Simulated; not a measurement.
Starting structure for the (111) surface of germanium, C on one of 1 surface atoms, no caps (bottom of the slab: built like the top, H on every dangling bond, free).

```
CELL_PARAMETERS angstrom
      4.07294     0.00000     0.00000
     -2.03647     3.52727     0.00000
      0.00000     0.00000    28.50000
ATOMIC_POSITIONS crystal
  Ge 0.00000 0.00000 0.33793
  Ge 0.33333 0.66667 0.36710
  Ge 0.33333 0.66667 0.45461
  Ge 0.66667 0.33333 0.48379
  Ge 0.66667 0.33333 0.57130
  Ge 0.00000 0.00000 0.60047
  Ge 0.00000 0.00000 0.68799
  C  0.33333 0.66667 0.71716
  H  0.00000 0.00000 0.28284
```

Calculation: PBE (plane waves to 420 eV, PAW).

Set-up: 9 atoms, 12.4 Å thick at the start with caps and adatoms (thin: gaps and levels are the slab's own); mesh 8x8x1; 0.025 eV smearing; dipole correction on; 2 atoms held, the rest relaxed; symmetry of the start imposed; spin-polarised, no spin-orbit, no U. Held atoms (counted from 1): 4, 5.

Question: Which atoms move most when this structure relaxes, how far, and what energy is gained?

Answer: the energy falls by 0.69 eV. In PBE it lies 0.54 eV a 1x1 cell over the lowest computed structure of the same composition (C on one of 1 atoms under the surface, no caps). Moves over a fifth of the largest (Å, atoms counted from 1):

```
atom    Δx    Δy     Δz
----  ----  ----  -----
C8    0.00  0.00  -0.63
```

Path of the relaxation:

```
step  E − E_final (eV)  largest force component (eV/Å)
----  ----------------  ------------------------------
1                0.690                           2.454
2                0.162                           0.962
3                0.043                           0.359
4                0.004                           0.139
5                0.002                           0.106
6                0.000                           0.022
7                0.000                           0.022
```
